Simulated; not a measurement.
# A worked fit of the energy of slabs against their depth, with one run withheld: a (111) slab of CaF2 (cut from a parent of space group no. 225; 6 atoms in the cell)

```
CaF2
1.0
    3.88011     0.00000     0.00000
    1.94005     3.36027     0.00000
    0.00000     0.00000    18.75210
Ca F
2 4
Direct
  0.00000   0.00000   0.41553
  0.33333   0.33333   0.58447
  0.66667   0.66667   0.37329
  0.33333   0.33333   0.45776
  0.00000   0.00000   0.54224
  0.66667   0.66667   0.62671
```
(The smallest cell of the table.)

Computed with PBE (plane waves, PAW).

Base settings: basis.ecutwfc = 420 eV; kpoints.mp_grid.grid = 7 7 1; hamiltonian.xc = pbe; hamiltonian.pseudopotentials = {kind: paw} (the program's default PAW files); scf.occupations.method = fermi_dirac; scf.occupations.width = 0.02 eV.

The starting cell has typed, rounded lattice constants, without a prior relaxation at this level. The slab is cut from that crystal, and its faces are unrelaxed. Its lattice was rescaled by up to half a per cent. Spin polarisation is off, though cut faces can carry moments; a gap of a slab can lie between surface states.

Deep slabs follow E = 2Aγ + N·e, so a straight line through E against N gives the surface energy without a separate bulk run; a round N·e is taken off to keep the numbers short. The area A is 13.038 Å².

| atoms N | E − N·(-1146.581 eV) (eV) |
|---|---|
| 6 | 0.4547 |
| 9 | 0.3889 |
| 12 | 0.3232 |
| 15 | ? |
| 18 | 0.1910 |
| 21 | 0.1247 |
| 27 | -0.0072 |

**Question.** Fit the line to the 6 rows given and predict the withheld one.

**Answer.** Means: x̄ = 15.500, ȳ = 0.24588. Σ(x − x̄)(y − ȳ) = -6.898 and Σ(x − x̄)² = 313.5, so b = -0.02200 and a = ȳ − b·x̄ = 0.58688; γ = a/2A = 0.361 J/m² (unrelaxed) and e = -1146.6030 eV per atom. The largest residual of the fitted rows is 0.00032. At x = 15 the line gives 0.2569 eV. The run gave 0.2566 eV, a miss of 0.0003 eV. The table is a window of a longer ladder. The rows were chosen because the form fits them, the withheld one included, so this shows the method and is no test of the form.

Left out of this page: 1 run of the series outside the window shown, repeating another row's setting, or not comparable.

Keys are those of the program.
